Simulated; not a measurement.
A periodic model of amorphous Ti$_{20}$O$_{41}$Ca:

```yaml
crystal:
  lattice:
    - [9.45593, -0.09087, 0.24686]
    - [-0.09087, 8.79635, -0.20681]
    - [0.24686, -0.20681, 9.20899]
  atoms:
    - { symbol: Ti, position: [0.64660, 0.99886, 0.28199] }
    - { symbol: Ti, position: [0.08747, 0.27889, 0.91461] }
    - { symbol: Ti, position: [0.26875, 0.50396, 0.04327] }
    - { symbol: Ti, position: [0.72123, 0.81208, 0.80130] }
    - { symbol: Ti, position: [0.51630, 0.72789, 0.10273] }
    - { symbol: Ti, position: [0.58410, 0.35723, 0.16274] }
    - { symbol: Ti, position: [0.39042, 0.53247, 0.64744] }
    - { symbol: Ti, position: [0.31695, 0.80444, 0.86294] }
    - { symbol: Ti, position: [0.40718, 0.11406, 0.04138] }
    - { symbol: Ti, position: [0.06180, 0.96377, 0.11156] }
    - { symbol: Ti, position: [0.77855, 0.18737, 0.97218] }
    - { symbol: Ti, position: [0.31625, 0.77982, 0.46453] }
    - { symbol: Ti, position: [0.50485, 0.01603, 0.63987] }
    - { symbol: Ti, position: [0.23346, 0.19471, 0.53942] }
    - { symbol: Ti, position: [0.95338, 0.28531, 0.61837] }
    - { symbol: Ti, position: [0.09206, 0.52539, 0.39636] }
    - { symbol: Ti, position: [0.87396, 0.59451, 0.10965] }
    - { symbol: Ti, position: [0.96734, 0.91341, 0.45079] }
    - { symbol: Ti, position: [0.60885, 0.31077, 0.53510] }
    - { symbol: Ti, position: [0.98937, 0.66983, 0.74560] }
    - { symbol: O, position: [0.89213, 0.27623, 0.81570] }
    - { symbol: O, position: [0.15403, 0.24399, 0.72063] }
    - { symbol: O, position: [0.79380, 0.89440, 0.36758] }
    - { symbol: O, position: [0.13709, 0.79705, 0.80738] }
    - { symbol: O, position: [0.58397, 0.51389, 0.62412] }
    - { symbol: O, position: [0.42478, 0.22069, 0.20744] }
    - { symbol: O, position: [0.31235, 0.99926, 0.52831] }
    - { symbol: O, position: [0.24241, 0.97780, 0.03583] }
    - { symbol: O, position: [0.07054, 0.00952, 0.30087] }
    - { symbol: O, position: [0.70026, 0.68332, 0.16078] }
    - { symbol: O, position: [0.40872, 0.99516, 0.82484] }
    - { symbol: O, position: [0.77543, 0.39860, 0.06937] }
    - { symbol: O, position: [0.55424, 0.74316, 0.90385] }
    - { symbol: O, position: [0.80235, 0.31218, 0.51828] }
    - { symbol: O, position: [0.56810, 0.10242, 0.43814] }
    - { symbol: O, position: [0.19588, 0.49909, 0.22869] }
    - { symbol: O, position: [0.52068, 0.94617, 0.12498] }
    - { symbol: O, position: [0.11184, 0.75660, 0.43671] }
    - { symbol: O, position: [0.84038, 0.65521, 0.87759] }
    - { symbol: O, position: [0.73848, 0.13836, 0.18218] }
    - { symbol: O, position: [0.38625, 0.31722, 0.56238] }
    - { symbol: O, position: [0.31382, 0.55080, 0.82942] }
    - { symbol: O, position: [0.06461, 0.47681, 0.98001] }
    - { symbol: O, position: [0.31528, 0.71772, 0.05508] }
    - { symbol: O, position: [0.38806, 0.75687, 0.64966] }
    - { symbol: O, position: [0.98284, 0.77639, 0.09815] }
    - { symbol: O, position: [0.98870, 0.07471, 0.57275] }
    - { symbol: O, position: [0.76955, 0.98443, 0.89203] }
    - { symbol: O, position: [0.58196, 0.21263, 0.97773] }
    - { symbol: O, position: [0.01456, 0.50337, 0.62095] }
    - { symbol: O, position: [0.60975, 0.41165, 0.34923] }
    - { symbol: O, position: [0.98659, 0.13799, 0.02770] }
    - { symbol: O, position: [0.28461, 0.56562, 0.48375] }
    - { symbol: O, position: [0.27286, 0.28569, 0.98357] }
    - { symbol: O, position: [0.63608, 0.86875, 0.63432] }
    - { symbol: O, position: [0.92087, 0.55898, 0.30257] }
    - { symbol: O, position: [0.59501, 0.18626, 0.69597] }
    - { symbol: O, position: [0.47290, 0.77125, 0.34087] }
    - { symbol: O, position: [0.88544, 0.78172, 0.63329] }
    - { symbol: O, position: [0.47064, 0.50375, 0.09601] }
    - { symbol: O, position: [0.10779, 0.30852, 0.44329] }
    - { symbol: Ca, position: [0.69220, 0.65577, 0.42973] }
```

Methods: PBE, scalar-relativistic without spin-orbit coupling; r2SCAN, scalar-relativistic without spin-orbit coupling; HSE06, scalar-relativistic without spin-orbit coupling. Neutral PBE cell, which sets geometry, pressure and energy: sampling: a 2×2×2 Γ-centred mesh; Fermi-Dirac width 0.02 eV; no spin polarisation. Exact exchange is cut at the faces of this 9 Å cell, which leaves hybrid gaps a finite-size error.

A CHGNet melt-quench gave the starting glass, which DFT then relaxed. O atoms were pushed apart under 1.9 Å during the dynamics, to hinder bonds among them. The hot cell started wider than the set density and was brought back towards it in steps. It is the lowest in DFT energy of 2 quenches. It is a model cell: composition and starting density were chosen by hand, and all elements were melted together. No dispersion term was used. Its density started from a set value of 3.59 and ended at 3.59 g/cm³. The simulated quench (nominally 360 K/ps over its main leg) is rapid and tends to freeze in more defects than a deposited or slowly cooled glass has. A cell of this size samples the disorder only roughly. The volume was held where the preparation left it and the shape relaxed.

Task: Give the pressure, the energy against reference phases and the spacing of the highest filled and lowest empty levels.

Result: 
| Quantity | Result |
|---|---|
| Pressure on a 2×2×2 Γ-centred mesh | 1.81 GPa |
| Largest force and stress component on that mesh (the relaxation ran on the zone centre alone) | 0.23 eV/Å and 1.9 GPa |
| Energy relative to anatase TiO2 + rock-salt CaO (lowest mix at this level among the phases computed, not always the ambient ones) | 0.103 eV/atom |
| Gap on a 2×2×2 Γ-centred mesh (PBE) | 2.69 eV |
| Gap at the zone centre (PBE) | 2.74 eV |
| Gap at the zone centre (r2SCAN) | 3.10 eV |
| Gap at the zone centre (HSE06) | 4.29 eV |
| Distance between the nearest levels spread over more than a fifth of the atoms or a third of the atoms of their main element (six at least) (PBE, zone centre) | 2.74 eV |

Task: At PBE and the zone centre, how localised are the states just below and above the Fermi level (participation number: the atoms over which a state spreads)?

Result: The highest filled state is spread over 16.3 atoms' worth, largest on O53, with weights by element (charge in smoothed Voronoi cells) O 0.94, Ti 0.06, Ca 0.00. The lowest empty state is spread over 18.1 atoms' worth, largest on Ti17, with weights by element (charge in smoothed Voronoi cells) Ti 0.81, O 0.19, Ca 0.00.

Neighbours within Ti-Ti 3.12 Å, Ti-O 2.64 Å, Ti-Ca 3.50 Å, O-O 1.58 Å, O-Ca 2.90 Å, Ca-Ca 3.87 Å count as bonded. Two cations that share two anions don't count as bonded, nor two that share one unless they lie closer than Ti-Ti 3.04 Å, Ti-Ca 3.40 Å, Ca-Ca 3.77 Å.

Added carriers, by PBE, scalar-relativistic without spin-orbit coupling on the zone centre alone. Charged cells keep the cell fixed and stand in a uniform background, with no image correction, at a width of 0.01 eV; where the count is odd the moment is locked at 1 μB, unless the neutral cell bore moments. Each starts from the undistorted neutral geometry alone. PBE's self-interaction favours spread-out carriers, so it can miss traps that a hybrid finds.

Task: What happens at PBE when the cell takes an extra electron and the atoms relax?

Result: Relaxation lowers the charged cell by 0.06 eV. The largest moves are Ti9 0.08 Å, Ti15 0.07 Å, O47 0.06 Å, Ti2 0.06 Å. The level that holds the added charge spreads over 13.5 atoms' worth, most on Ti14 (weight 0.16): a partly localised carrier. No bond crosses its cut-off with a change of over 0.15 Å (metal-metal contacts aside). Made neutral again at that geometry, the cell lies +0.17 eV from the neutral start.

Task: What happens at PBE when the cell takes a hole and the atoms relax?

Result: Relaxation lowers the charged cell by 0.08 eV. The largest moves are O53 0.09 Å, O58 0.08 Å, O40 0.07 Å, O26 0.07 Å. The level that was emptied spreads over 16.3 atoms' worth, most on O53 (weight 0.13): a carrier spread over the cell. No bond crosses its cut-off with a change of over 0.15 Å (metal-metal contacts aside). Made neutral again at that geometry, the cell lies +0.11 eV from the neutral start.
